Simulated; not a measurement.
N interstitial started as a split pair with Si, started at split with Si along <100>. Levels count from the valence-band maximum and include the image correction. With PBE, PAW run with an electronic-structure code in a 64-site cell of silicon (PBE lattice) with 2×2×2 shifted sampling: neutral formation energy 1.39 eV with the elements as references; ε(+1/0) = 0.19 eV.

What does PBE, PAW in a 216-site cell of silicon (PBE lattice) with 2×2×2 shifted sampling give for the same quantities?

neutral formation energy 1.32 eV with the elements as references; ε(+1/0) = 0.21 eV.

Flagged in one set or both: a strain field that reaches the edge of the cell.

Rough costs on shared machines: about 1.7 core-hours for the first set and 8 for the second.
